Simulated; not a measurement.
For Ru (Fm-3m, No. 225; start COD 1534914; another form than the element's usual one), PBE-D3(BJ) (plane waves, PAW) gives:

* **lattice parameter a**: 3.780 Å
* **cohesive energy**: 7.26 eV/atom

Q: What does r²SCAN+rVV10 (PAW) give for the same quantities?

A: 
- lattice constant a: 3.777 Å (decreases by 0.1 %)
- cohesive energy: 6.56 eV/atom (shrinks by 0.70 eV/atom)

Changes are worked out from the printed values.

Unless a cell is named, each level is at its own relaxed cell (PBE-D3(BJ) 13.51, r²SCAN+rVV10 13.47 Å³/atom).

Caveats: the relaxation could not lower the start's symmetry, so the cell can be a saddle point above a distorted one (PBE-D3(BJ), r²SCAN+rVV10). The program's density-functional and Hartree–Fock values are scalar-relativistic unless marked +SOC, with PAW data made under PBE.
